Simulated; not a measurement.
Faces of rock-salt PbSe in 1x1 cells, as slabs relaxed from ideal cuts; for each face the lowest of the symmetric, stoichiometric cuts and spin starts that were computed. The slabs are thin (5 to 12 atomic planes) and keep the symmetry of their cuts, except (210), which relaxed without symmetry; real faces may buckle, or reconstruct in larger cells. No spin-orbit coupling, no Hubbard U.

Calculation: PBE (plane waves to 420 eV, PAW).

| face | cell area (Å²) | outermost plane spacing of the ideal cut (Å) | γ unrelaxed (J/m²) | γ relaxed (J/m²) | ionisation potential, top face (eV) |
|---|---|---|---|---|---|
| (100) | 19.33 | 3.11 | 0.24 | 0.19 | 4.37 |
| (110) | 27.34 | 2.20 | 0.48 | ___ | – |
| (210) | 43.22 | 1.39 | 0.39 | 0.25 | – |
| (211) | 47.35 | 1.27 | 0.66 | ___ | 4.64 |
| (221) | 57.99 | 1.04 | 0.72 | ___ | 4.65 |

### Question
Fill in the missing entries.

### Answer

- (110), γ relaxed (J/m²): 0.27
- (211), γ relaxed (J/m²): 0.34
- (221), γ relaxed (J/m²): 0.33
